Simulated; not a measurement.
Output of an unnamed-code run (abridged):

```
WARN the atoms were moved onto the symmetric positions of the space group found under crystal.symmetry.tolerance 1.0e-5 (fractional …
WARN dft: RAYON_NUM_THREADS=1 ignored (pool sized by the plan → 1); use --threads N
Pseudopotentials: kind: paw
Pseudopotential: Y, paw, valence charge 11
Pseudopotential: In, paw, valence charge 13
Crystal: 6 atoms, lattice volume = 169.075 Å³
Basis set: ecut = 420 eV, 3281 PW (Γ), exchange–correlation on 72×72×96 points (8 copies of the dense FFT grid, shifted against one another)
Bands: 44, of which v1, the nominal top of the filled ones, is band 35 counted from 1 (34 counted from 0)
Symmetry: 6 space group operations
Space group: P3m1 (ITA 156), of the structure as read, at distance tolerance 5.5e-5 Å
Magnetic group: BNS 156.49 (UNI 1279), of the structure as read, at distance tolerance 5.5e-5 Å
k-points: 12 of 75 (time reversal used)
PAW frozen core: Y, regenerated for the run's functional, and the local potential with it
PAW frozen core: In, regenerated for the run's functional, and the local potential with it
Initial density: superposition of atomic densities (chi_scale 0.1, normalization cell)
Starting moments: Σ|m| = 2 μB on 2 of 6 sites
Initial wavefunctions: pseudopotential atomic-orbital guess
Eigensolver: davidson
Functional: x = pbesol(κ = 0.804, μ = 0.12345679012345678), c = pbesol(β = 0.046)
iter 1 solved again at ethr=1.67e-3 eV; its pass at ethr=3.10e-3 eV (dr2=1.17e0 eV) is discarded
SCF iter   1: F=—  HF=-26234.113780 eV  |F-HF|=—  |Δ(HF+E_count)|=         —  Δρ=1.50e-2 (↑1.50e-2 ↓1.22e-2)  dr2=1.18e0  dr2_m=9.76e-2  M=0.873 μB ∫|m|=0.933 μB  β_m=0.30  ethr=1.67e-3  ⟨swp⟩=1.0  Hψ=5021  notcnv=0
Mixer restart at iter 1: flushing history
all-band conjugate gradients solve this SCF's bands
preconditioner: auto → Kerker (q_TF=auto, 2.355 Å⁻¹)
spin=Collinear: Kerker preconditioning applied to the charge; magnetization (m = ρ↑ − ρ↓) channel mixes plain (no charge-response kernel on spin).
SCF iter   2: F=—  HF=-26233.890954 eV  |F-HF|=—  |Δ(HF+E_count)|=   2.23e-1  Δρ=1.12e-2 (↑1.12e-2 ↓8.98e-3)  dr2=6.78e-1  dr2_m=5.09e-2  M=0.850 μB ∫|m|=0.904 μB  β_m=0.65  ethr=1.67e-3  ⟨swp⟩=1.0  Hψ=1057  notcnv=0
SCF iter   3: F=—  HF=-26233.684788 eV  |F-HF|=—  |Δ(HF+E_count)|=   2.06e-1  Δρ=2.00e-3 (↑2.00e-3 ↓1.89e-3)  dr2=3.07e-2  dr2_m=3.27e-4  M=0.803 μB ∫|m|=0.835 μB  β_m=0.75  ethr=9.68e-4  ⟨swp⟩=3.3  Hψ=1880  notcnv=0  defer=3
SCF iter   4: F=—  HF=-26233.684005 eV  |F-HF|=—  |Δ(HF+E_count)|=   7.83e-4  Δρ=5.71e-4 (↑5.71e-4 ↓5.39e-4)  dr2=1.14e-3  dr2_m=1.27e-4  M=0.819 μB ∫|m|=0.843 μB  β_m=0.87  ethr=4.39e-5  ⟨swp⟩=2.5  Hψ=1828  notcnv=0  defer=4
SCF iter   5: F=—  HF=-26233.684275 eV  |F-HF|=—  |Δ(HF+E_count)|=   2.70e-4  Δρ=1.22e-4 (↑1.22e-4 ↓1.09e-4)  dr2=4.06e-5  dr2_m=1.03e-5  M=0.848 μB ∫|m|=0.871 μB  β_m=0.94  ethr=1.63e-6  ⟨swp⟩=2.1  Hψ=1858  notcnv=0  defer=4
SCF iter   6: F=—  HF=-26233.684328 eV  |F-HF|=—  |Δ(HF+E_count)|=   5.38e-5  Δρ=8.07e-5 (↑8.07e-5 ↓6.40e-5)  dr2=4.34e-6  dr2_m=7.37e-6  M=0.863 μB ∫|m|=0.887 μB  β_m=0.97  ethr=5.79e-8  ⟨swp⟩=2.0  Hψ=1843  notcnv=0  defer=4
SCF iter   7: F=—  HF=-26233.684363 eV  |F-HF|=—  |Δ(HF+E_count)|=   3.47e-5  Δρ=5.25e-5 (↑5.25e-5 ↓4.35e-5)  dr2=8.62e-7  dr2_m=3.46e-6  M=0.880 μB ∫|m|=0.905 μB  β_m=0.98  ethr=6.20e-9  ⟨swp⟩=2.4  Hψ=1954  notcnv=0  defer=4
SCF iter   8: F=—  HF=-26233.684389 eV  |F-HF|=—  |Δ(HF+E_count)|=   2.59e-5  Δρ=2.22e-5 (↑2.22e-5 ↓2.07e-5)  dr2=2.19e-7  dr2_m=6.62e-7  M=0.903 μB ∫|m|=0.928 μB  β_m=0.99  ethr=1.23e-9  ⟨swp⟩=3.0  Hψ=2166  notcnv=0  defer=4
SCF iter   9: F=—  HF=-26233.684395 eV  |F-HF|=—  |Δ(HF+E_count)|=   5.62e-6  Δρ=4.81e-6 (↑4.03e-6 ↓4.81e-6)  dr2=4.05e-8  dr2_m=2.45e-8  M=0.917 μB ∫|m|=0.944 μB  β_m=1.00  ethr=3.13e-10  ⟨swp⟩=3.1  Hψ=2179  notcnv=0  defer=4
SCF iter  10: F=—  HF=-26233.684395 eV  |F-HF|=—  |Δ(HF+E_count)|=   1.18e-7  Δρ=1.63e-6 (↑1.63e-6 ↓1.49e-6)  dr2=1.60e-9  dr2_m=3.42e-9  M=0.918 μB ∫|m|=0.944 μB  β_m=1.00  ethr=5.79e-11  ⟨swp⟩=2.0  Hψ=1927  notcnv=0  defer=4
SCF iter  11: F=—  HF=-26233.684395 eV  |F-HF|=—  |Δ(HF+E_count)|=   1.77e-8  Δρ=4.60e-7 (↑4.60e-7 ↓3.79e-7)  dr2=2.12e-10  dr2_m=2.27e-10  M=0.918 μB ∫|m|=0.944 μB  β_m=1.00  ethr=2.28e-12  ⟨swp⟩=3.0  Hψ=2071  notcnv=0  defer=4
SCF iter  12: F=-26233.684395 eV  HF=-26233.684395 eV  |F-HF|=1.09e-11  |Δ(HF+E_count)|=   1.06e-9  Δρ=1.39e-7 (↑1.24e-7 ↓1.39e-7)  dr2=5.18e-11  dr2_m=1.67e-11  M=0.918 μB ∫|m|=0.944 μB  ethr=1.00e-12  ⟨swp⟩=3.1  Hψ=3267  notcnv=0
SCF 1 converged in 12 iterations: F = -26233.684395 eV  dr2 = 5.18e-11
the search or the solves at the SCF's close seem to have found levels that the self-consistency loop had missed (the run counts 2) …
SCF converged after 12 iterations
Magnetization: 0.9180 μB (35.4590 up, 34.5410 down)
Absolute magnetization: 0.9443 μB (∫|ρ↑−ρ↓|, with the PAW one-centre terms)
Spin contamination: 0.0074 ħ² per cell (⟨S²⟩ above its minimum at these occupations)
Per-site moments (μB) at R_I (Å): [(0.165753340057354, 1.3715735909110125), (0.16609768662777055, 1.3715735909110125), (0.07593930954639408, 1.2808099815129532), (0.08416124903282582, 1.2808099815129532), (-0.0032575312682576957, [...]
Free energy (F): -26233.684395 eV
Harris-Foulkes:  -26233.684395 eV  (|F-HF|=1.09e-11)
Internal energy: -26233.638661 eV  (E = F + TS)
E sigma→0 (E₀):  -26233.661528 eV
Entropy (-TS):   -0.045734 eV (-7.622 meV/atom)
Fermi energy:    10.460986 eV
--- Per-component energies (eV) ---
  E_band       = -473.026647
  E_kinetic    = 1707.639661
  E_local      = -4536.765940  (includes V_loc(G=0)·N_el)
  E_nonlocal   = 939.534952
  E_hartree    = 1616.364814
  E_xc         = -1115.497797
  E_vxc        = -994.705002  (∫ρ·V_xc dr)
  E_paw        = -19259.789184  (= ΣΔE_a)
  E_vpaw       = -821.459900  (= ΣTr[D̂ρ^β])
  E_aug_tail   = 0.000060  (compensation charges beyond the density's cutoff)
  E_ewald      = -5586.192123
  E_core_change = 1.066896  (= ΣΔE_core)
  E_smearing   = -0.045734  (= −TS)
  E_closure    = -0.000000  (closes the sum)
  Σ components = -26233.684395   (vs F -26233.684395, Δ=0.00e0)
--- Forces (eV/Å), atoms counted from 1 ---
  atom   1  Y     -0.00000000     0.00000000    -0.23132728
  atom   2  Y      0.00000000    -0.00000000     0.07682871
  atom   3  Y      0.00000000    -0.00000000     0.05358416
  atom   4  Y     -0.00000000     0.00000000     0.05176921
  atom   5  In     0.00000000    -0.00000000     0.02546824
  atom   6  In     0.00000000     0.00000000     0.02367700
  max |Σ_I F_I| component: 3.37e-8 eV/Å
--- Stress (GPa, compression-positive) ---
       -1.967368      -0.000000      -0.000000
       -0.000000      -1.967368       0.000000
       -0.000000       0.000000      -1.477772
  P = ⅓ Tr σ = -1.8042 GPa (-18.042 kbar)
  The stress holds the Pulay correction. Without it, at fixed plane waves, as pw.x and ABINIT print it: P = -1.8161 GPa
--- Band table (eV; the first three rows and the last of 24) ---
  k-point 0 ↑: bands = ["-32.3315", "-32.2654", "-32.2622", "-32.2213", "-12.5867", "-12.5154", "-12.5154", "-12.3434", "-12.3434", "-12.3073", "-12.3073", "-12.2965", "-12.2599", "-12.1767", "-12.1767", "-12.0303", "-3.3764", "-3.3704", "-3.3704", [...]
  k-point 1 ↑: bands = ["-32.3184", "-32.2891", "-32.2527", "-32.2204", "-12.4869", "-12.4869", "-12.4693", "-12.4148", "-12.4148", "-12.2994", "-12.2668", "-12.2488", "-12.2488", "-12.1927", "-12.1927", "-12.1513", "-3.3702", "-3.3702", "-3.3681", [...]
  k-point 2 ↑: bands = ["-32.3260", "-32.2668", "-32.2628", "-32.2247", "-12.6212", "-12.5322", "-12.4949", "-12.3915", "-12.3370", "-12.3075", "-12.3074", "-12.2692", "-12.2024", "-12.1970", "-12.1661", "-12.0379", "-3.3828", "-3.3738", "-3.3699", [...]
  k-point 11 ↓: bands = ["-32.2338", "-32.2191", "-32.1956", "-32.1839", "-12.4675", "-12.4521", "-12.4219", "-12.3386", "-12.2987", "-12.2494", "-12.2316", "-12.1504", "-12.1407", "-12.0762", "-12.0597", "-12.0514", "-3.3900", "-3.3829", "-3.3750", [...]
```

The structure:

```
CELL_PARAMETERS angstrom
      5.37801     0.00000     0.00000
     -2.68900     4.65749     0.00000
      0.00000     0.00000     6.75005
ATOMIC_POSITIONS crystal
  Y  0.00000 0.00000 0.00741
  Y  0.00000 0.00000 0.50000
  Y  0.33333 0.66667 0.75000
  Y  0.66667 0.33333 0.25000
  In 0.33333 0.66667 0.25000
  In 0.66667 0.33333 0.75000
```
Moments meant for the start (each program seeds them in its own way; μB, in the order of the atoms Y Y Y Y In In): 1.0 1.0 0.0 0.0 0.0 0.0.

Q: Reconstruct the input of this run.

A: Other spellings and defaults could give the same log, and not every line can be read from it. The input that was run (DFT, PBEsol, plane waves, default PAW files made with PBE):

Unnamed-code input:
```yaml
# Y2In
crystal:
  lattice:
    - [5.378007, 0.000000, 0.000000]
    - [-2.689004, 4.657491, 0.000000]
    - [0.000000, 0.000000, 6.750049]
  atoms:
    - { symbol: Y, position: [0.000000, 0.000000, 0.007407], spin: 1.0 }
    - { symbol: Y, position: [0.000000, 0.000000, 0.500000], spin: 1.0 }
    - { symbol: Y, position: [0.333333, 0.666667, 0.750000] }
    - { symbol: Y, position: [0.666667, 0.333333, 0.250000] }
    - { symbol: In, position: [0.333333, 0.666667, 0.250000] }
    - { symbol: In, position: [0.666667, 0.333333, 0.750000] }
basis:
  ecutwfc: 420.0
kpoints:
  mp_grid: { grid: [5, 5, 3] }
hamiltonian:
  xc: pbesol
  pseudopotentials: { kind: paw }
magnetization:
  spin_polarized: true
scf:
  occupations: { method: gaussian, width: 0.1 }
output:
  forces: true
  eigenvalues: true
  stress: true
```

The starting cell comes from a database of computed structures (which also holds hypothetical and non-ambient phases and stackings), without a prior relaxation at this level. Its lattice was rescaled by up to half a per cent. One atom was moved a little off its site on purpose. The site moments shrank to a small part of their start. What is left is a weak itinerant moment of 0.92 μB per cell in a metal, on a coarse 5×5×3 mesh; it may not survive a denser mesh, and no non-magnetic run is shown to compare with. The unnamed code's pressure includes its estimate of the finite-basis (Pulay) stress.

The unnamed code is a program for electronic structure.
